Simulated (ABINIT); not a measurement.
# σxx against uniaxial strain in fluorite-structure HfO2 (space group 225): C11 (ABINIT, PBE)

```xyz
3
Lattice="0.0000 2.5404 2.5404 2.5023 0.0000 2.5404 2.5023 2.5404 0.0000" Properties=species:S:1:pos:R:3 pbc="T T T"
Hf     0.0000     0.0000     0.0000
O      1.2511     1.2702     1.2702
O      3.7534     3.8106     3.8106
```

Method: PBE, norm-conserving pseudopotentials (PseudoDojo nc-sr-05 PBE standard) (plane waves; ABINIT). Settings: pseudos = [Hf.upf, O.upf]; ecut = 55 Ha; occopt = 3; tsmear = 0.01 eV; ngkpt = 12 12 12; nshiftk = 1; shiftk = 0 0 0; potentials = PseudoDojo nc-sr-05 PBE standard; nband = 17; kptopt = 1; nstep = 60; toldfe = 1e-09 Ha. The cell above is the first row's. The rows stretch one cube axis (x) by the strain ε and hold the other two. Stress is positive in tension. In all rows fractional positions and the k mesh are held.

```
ε (%)  σxx (GPa)
-----  ---------
-1.5           ?
-1.0       -5.67
-0.5       -2.80
0.0         0.00
0.5         2.75
1.0         5.43
1.5         8.06
2.0        10.64
```

Question: Fit σxx against ε with a parabola, and predict the withheld value at ε = -1.5.

Answer: Least squares gives σxx = 0.000 + 5.5505·ε - 0.1162·ε². Residuals (row less fit): -0.003, 0.004, 0.000, 0.004, -0.004, -0.004, 0.004; standard error 0.005 (degrees of freedom: 4). The slope at ε = 0, 5.5505 GPa per cent, gives C11 ≈ 100 × 5.5505 = 555 GPa, for the static lattice. At the withheld row, σxx = 0.000 + 5.5505 × (-1.5) - 0.1162 × (-1.5)² = -8.587 GPa. The calculation gives -8.60 GPa, 0.013 GPa below the prediction (0.1 % of the range of σxx in the table). The row lies outside the fitted rows, so this is an extrapolation. From the scatter of the fitted rows alone, a prediction at this place has a standard error of 0.009 GPa, so the miss is 1.4 times that.

Carrying the step between the two nearest rows on in a straight line would have given -8.54, off by 0.06; series whose last step already gives the withheld value aren't shown. The reference cell has the volume at which an earlier scan in this program and functional put its minimum by a fit. This is a high-temperature phase, held here by symmetry. The runs keep the symmetry of the cell, so they don't test it for distortions. The unstrained cell stands at a pressure of 0.00 GPa, and the constants belong to that pressure. By symmetry this strain leaves no force on the atoms; the largest in the rows is 0.000 eV/Å. Spin-orbit coupling is off. Cutoffs and mesh are single choices, not tested for convergence of this quantity. Series with a scatter that would blur these digits, or in which a gap closes, are not shown. Strain series were run only where this level's volume lies within 10 % of a first guess from the measured size.
